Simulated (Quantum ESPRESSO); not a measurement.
Output of a Quantum ESPRESSO run (abridged):

```
     file In.pbe-dn-kjpaw_psl.1.0.0.UPF: wavefunction(s)  5S 5P 4D renormalized
     file Cu.pbe-dn-kjpaw_psl.1.0.0.UPF: wavefunction(s)  4S 3D renormalized
     file S.pbe-n-kjpaw_psl.1.0.0.UPF: wavefunction(s)  3S 3P renormalized
     Message from routine setup:
     using ibrav=0 with symmetry is DISCOURAGED, use correct ibrav instead
     G-vector sticks info
     --------------------
     sticks:   dense  smooth     PW     G-vecs:    dense   smooth      PW
     Sum        3839    2565    809               106035    57805   10343

     bravais-lattice index     =            0
     lattice parameter (alat)  =      13.0827  a.u.
     unit-cell volume          =    1209.4625 (a.u.)^3
     number of atoms/cell      =            8
     number of atomic types    =            3
     number of electrons       =        72.00
     number of Kohn-Sham states=           43
     kinetic-energy cutoff     =      50.0000  Ry
     charge density cutoff     =     300.0000  Ry
     scf convergence threshold =      1.0E-10
     mixing beta               =       0.7000
     number of iterations used =            8  plain     mixing
     Exchange-correlation= SLA  PW   PBX  PBC
                           (   1   4   3   4   0   0   0)

     crystal axes: (cart. coord. in units of alat)
               a(1) = (  -0.406152   0.406152   0.818585 )
               a(2) = (   0.406152  -0.406152   0.818585 )
               a(3) = (   0.406152   0.406152  -0.818585 )

     reciprocal axes: (cart. coord. in units 2 pi/alat)
               b(1) = (  0.000000  1.231066  0.610810 )
               b(2) = (  1.231066  0.000000  0.610810 )
               b(3) = (  1.231066  1.231066  0.000000 )

     ./In.pbe-dn-kjpaw_psl.1.0.0.UPF
     Pseudo is Projector augmented-wave + core cor, Zval = 13.0
     Shape of augmentation charge: PSQ
     Using radial grid of 1241 points,  6 beta functions with:
     Q(r) pseudized with 0 coefficients

   [... lines left out ...]
         1        In     tau(   1) = (  0.5000000  0.5000000  0.0000000  )
         2        In     tau(   2) = (  0.2500000  0.7500000  0.5000000  )
         3        Cu     tau(   3) = (  0.7500000  0.2500000  0.5000000  )
         4        Cu     tau(   4) = (  0.0000000  0.0000000  0.0000000  )
         5        S      tau(   5) = (  0.8750000  0.9038000  0.5288000  )
         6        S      tau(   6) = (  0.0962000  0.6250000  0.9712000  )
         7        S      tau(   7) = (  0.3750000  0.3462000  0.4712000  )
         8        S      tau(   8) = (  0.6538000  0.1250000  0.0288000  )

     number of k points=    13  Gaussian smearing, width (Ry)=  0.0100
                       cart. coord. in units 2pi/alat
        k(    1) = (   0.0000000   0.0000000   0.0000000), wk =   0.0312500
        k(    2) = (   0.3077666   0.3077666   0.0000000), wk =   0.1250000
        k(    3) = (  -0.6155331  -0.6155331   0.0000000), wk =   0.0625000
   [... 10 lines left out ...]

     Dense  grid:   106035 G-vectors     FFT dimensions: (  80,  80,  80)

     Smooth grid:    57805 G-vectors     FFT dimensions: (  60,  60,  60)

     Initial potential from superposition of free atoms

     starting charge      71.9922, renormalised to      72.0000
     Self-consistent Calculation

     iteration #  1     ecut=    50.00 Ry     beta= 0.70
     Davidson diagonalization with overlap

---- Real-time Memory Report at c_bands before calling an iterative solver
           407 MiB given to the printing process from OS
           169 MiB allocation reported by mallinfo(arena+hblkhd)
------------------
     ethr =  1.00E-02,  avg # of iterations =  3.8

     Threshold (ethr) on eigenvalues was too large:
     Diagonalizing with lowered threshold

     Davidson diagonalization with overlap

---- Real-time Memory Report at c_bands before calling an iterative solver
           491 MiB given to the printing process from OS
           195 MiB allocation reported by mallinfo(arena+hblkhd)
------------------
     ethr =  5.61E-04,  avg # of iterations =  2.0

     total energy              =   -1513.01486103 Ry
     estimated scf accuracy    <       0.37356616 Ry

     iteration #  2     ecut=    50.00 Ry     beta= 0.70
     Davidson diagonalization with overlap

   [... lines left out ...]
------------------
     ethr =  5.19E-04,  avg # of iterations =  2.0

     total energy              =   -1513.14092934 Ry
     estimated scf accuracy    <       0.34553696 Ry

   [... 9 blocks of this kind left out ...]

     iteration # 13     ecut=    50.00 Ry     beta= 0.70
     Davidson diagonalization with overlap

---- Real-time Memory Report at c_bands before calling an iterative solver
           512 MiB given to the printing process from OS
           215 MiB allocation reported by mallinfo(arena+hblkhd)
------------------
     ethr =  5.41E-12,  avg # of iterations =  1.1

     total energy              =   -1513.17809214 Ry
     estimated scf accuracy    <          1.1E-09 Ry

     iteration # 14     ecut=    50.00 Ry     beta= 0.70
     Davidson diagonalization with overlap

---- Real-time Memory Report at c_bands before calling an iterative solver
           512 MiB given to the printing process from OS
           215 MiB allocation reported by mallinfo(arena+hblkhd)
------------------
     ethr =  1.54E-12,  avg # of iterations =  4.2
     End of self-consistent calculation

          k = 0.0000 0.0000 0.0000 (  7181 PWs)   bands (ev):

    -8.3139  -8.3048  -8.3048  -8.0573  -8.0389  -8.0389  -7.9774  -7.9739
    -7.9511  -7.9456  -7.0646  -5.5854  -5.5612  -5.5612   0.3030   1.0298
     1.8735   2.4826   2.5680   2.9803   2.9803   3.2668   3.2668   3.6126
     3.6126   3.6830   5.0193   5.0447   5.1409   5.4164   5.4164   5.4226
     5.5506   6.7168   6.8177   6.8177   6.8419   8.9524   8.9918  10.7374
    10.7374  11.6294  11.6749

     occupation numbers
     1.0000   1.0000   1.0000   1.0000   1.0000   1.0000   1.0000   1.0000
     1.0000   1.0000   1.0000   1.0000   1.0000   1.0000   1.0000   1.0000
     1.0000   1.0000   1.0000   1.0000   1.0000   1.0000   1.0000   1.0000
     1.0000   1.0000   1.0000   1.0000   1.0000   1.0000   1.0000   1.0000
     1.0000   0.9634   0.7713   0.7713   0.6883   0.0000   0.0000   0.0000
     0.0000   0.0000   0.0000

          k = 0.3078 0.3078 0.0000 (  7229 PWs)   bands (ev):

    -8.3266  -8.3238  -8.2785  -8.0985  -8.0533  -8.0453  -7.9718  -7.9654
    -7.9511  -7.9488  -6.7093  -5.7653  -5.7313  -5.5800   0.4410   0.7927
     1.6921   2.4104   2.4619   2.8730   3.1467   3.2773   3.3821   3.4805
     3.7307   3.8276   5.1261   5.1870   5.2585   5.2854   5.4756   5.7055
     5.7244   5.8555   6.3988   6.7037   8.1488   8.9211   9.9437  10.4703
    10.8377  11.0283  11.6843

     occupation numbers
     1.0000   1.0000   1.0000   1.0000   1.0000   1.0000   1.0000   1.0000
     1.0000   1.0000   1.0000   1.0000   1.0000   1.0000   1.0000   1.0000
     1.0000   1.0000   1.0000   1.0000   1.0000   1.0000   1.0000   1.0000
     1.0000   1.0000   1.0000   1.0000   1.0000   1.0000   1.0000   1.0000
     1.0000   1.0000   1.0000   0.9731   0.0000   0.0000   0.0000   0.0000
     0.0000   0.0000   0.0000

   [... 11 blocks of this kind left out ...]

     the Fermi energy is     6.8892 ev

!    total energy              =   -1513.17809214 Ry
     estimated scf accuracy    <          2.0E-12 Ry
     smearing contrib. (-TS)   =      -0.00033554 Ry
     internal energy E=F+TS    =   -1513.17775660 Ry

   [... lines left out ...]
      -> PAW hartree energy PS =    -431.20549988 Ry
      -> PAW xc energy AE      =   -1108.72055336 Ry
      -> PAW xc energy PS      =     196.81260493 Ry
      -> total E_H with PAW    =     177.42677305 Ry
      -> total E_XC with PAW   =   -1114.09454802 Ry

     convergence has been achieved in  14 iterations

     Forces acting on atoms (cartesian axes, Ry/au):

     atom    1 type  1   force =     0.00000000    0.00000000    0.00000000
     atom    2 type  1   force =     0.00000000   -0.00000000   -0.00000000
     atom    3 type  2   force =     0.00000000    0.00000000    0.00000000
     atom    4 type  2   force =     0.00000000   -0.00000000    0.00000000
     atom    5 type  3   force =     0.00141007   -0.00000000    0.00000000
     atom    6 type  3   force =    -0.00000000   -0.00141007    0.00000000
     atom    7 type  3   force =    -0.00141007    0.00000000    0.00000000
     atom    8 type  3   force =     0.00000000    0.00141007    0.00000000

     Total force =     0.002820     Total SCF correction =     0.000002

          total   stress  (Ry/bohr**3)                   (kbar)     P=      -20.85
  -0.00014070   0.00000000   0.00000000          -20.70        0.00        0.00
   0.00000000  -0.00014070   0.00000000            0.00      -20.70        0.00
   0.00000000  -0.00000000  -0.00014385            0.00       -0.00      -21.16

   JOB DONE.
```

Reconstruct the input of this run.

Other spellings and defaults could give the same log, and not every line can be read from it. The input that was run (DFT, PBE, plane waves, PSlibrary PAW (PBE) pseudopotentials):

```fortran
&CONTROL
    calculation = 'scf'
    prefix = 'pwscf'
    outdir = './tmp'
    pseudo_dir = './'
    verbosity = 'high'
    tprnfor = .true.
    tstress = .true.
/
&SYSTEM
    ibrav = 0
    nat = 8
    ntyp = 3
    ecutwfc = 50
    ecutrho = 300
    occupations = 'smearing'
    smearing = 'gauss'
    degauss = 0.0099958
/
&ELECTRONS
    conv_thr = 1.0d-10
    mixing_beta = 0.7
/
ATOMIC_SPECIES
In   114.8180  In.pbe-dn-kjpaw_psl.1.0.0.UPF
Cu    63.5460  Cu.pbe-dn-kjpaw_psl.1.0.0.UPF
S     32.0600  S.pbe-n-kjpaw_psl.1.0.0.UPF
CELL_PARAMETERS {angstrom}
  -2.811816000     2.811816000     5.667115000
   2.811816000    -2.811816000     5.667115000
   2.811816000     2.811816000    -5.667115000
ATOMIC_POSITIONS {crystal}
In    0.500000000    0.500000000    0.000000000
In    0.250000000    0.750000000    0.500000000
Cu    0.750000000    0.250000000    0.500000000
Cu    0.000000000    0.000000000    0.000000000
S     0.875000000    0.903800000    0.528800000
S     0.096200000    0.625000000    0.971200000
S     0.375000000    0.346200000    0.471200000
S     0.653800000    0.125000000    0.028800000
K_POINTS {automatic}
4 4 4  0 0 0
```

The starting cell comes from a database of computed structures (which also holds hypothetical and non-ambient phases and stackings), without a prior relaxation at this level. Its lattice was rescaled by a random factor within 2.5 % of one. Spin polarisation is off. The run gives no clean gap (levels at the Fermi energy touch, overlap or are partly filled at this smearing), which alone does not show that the compound is a metal.
